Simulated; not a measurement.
Start of a relaxation of (BeTe)6/(MgS)6 zinc blende (111) superlattice on BeTe (MgS held in this type, which need not be the stable form):

```xyz
24
Lattice="4.0050 0.0000 0.0000 -2.0025 3.4684 0.0000 0.0000 0.0000 39.4746" Properties=species:S:1:pos:R:3 pbc="T T T"
Be     0.0000     0.0000     0.0000
Te     0.0000     0.0000     2.4524
Be     0.0000     2.3123     3.2699
Te     0.0000     2.3123     5.7223
Be     2.0025     1.1561     6.5398
Te     2.0025     1.1561     8.9922
Be     0.0000     0.0000     9.8097
Te     0.0000     0.0000    12.2621
Be     0.0000     2.3123    13.0796
Te     0.0000     2.3123    15.5320
Be     2.0025     1.1561    16.3495
Te     2.0025     1.1561    18.8020
Mg     0.0000     0.0000    19.6243
S      0.0000     0.0000    22.1062
Mg     0.0000     2.3123    22.9335
S      0.0000     2.3123    25.4154
Mg     2.0025     1.1561    26.2427
S      2.0025     1.1561    28.7246
Mg     0.0000     0.0000    29.5519
S      0.0000     0.0000    32.0338
Mg     0.0000     2.3123    32.8611
S      0.0000     2.3123    35.3430
Mg     2.0025     1.1561    36.1703
S      2.0025     1.1561    38.6522
```

The numbers are results of PBE (plane waves to 420 eV, PAW), not measurements. No spin–orbit coupling. Its k-point mesh 9×9×1, Fermi–Dirac width 0.01 eV.

Held fixed: cell quantities a, b, angles; free forces relaxed under 0.02 eV/Å.

**Question.** What does it relax into, and how much energy is released?

**Answer.** The energy falls by 0.864 eV, and the end has space group P3m1, which the start had and the run cannot lower.

```xyz
24
Lattice="4.0050 0.0000 0.0000 -2.0025 3.4684 0.0000 0.0000 0.0000 39.6740" Properties=species:S:1:pos:R:3 pbc="T T T"
Be     0.0000     0.0000    -0.1254
Te     0.0000     0.0000     2.3162
Be     0.0000     2.3123     3.1317
Te     0.0000     2.3123     5.5829
Be     2.0025     1.1561     6.4028
Te     2.0025     1.1561     8.8527
Be     0.0000     0.0000     9.6726
Te     0.0000     0.0000    12.1217
Be     0.0000     2.3123    12.9416
Te     0.0000     2.3123    15.3904
Be     2.0025     1.1561    16.1976
Te     2.0025     1.1561    18.6382
Mg     0.0000     0.0000    19.9837
S      0.0000     0.0000    22.4409
Mg     0.0000     2.3123    23.2813
S      0.0000     2.3123    25.7403
Mg     2.0025     1.1561    26.5873
S      2.0025     1.1561    29.0469
Mg     0.0000     0.0000    29.8932
S      0.0000     0.0000    32.3541
Mg     0.0000     2.3123    33.2013
S      0.0000     2.3123    35.6626
Mg     2.0025     1.1561    36.5091
S      2.0025     1.1561    38.9840
```
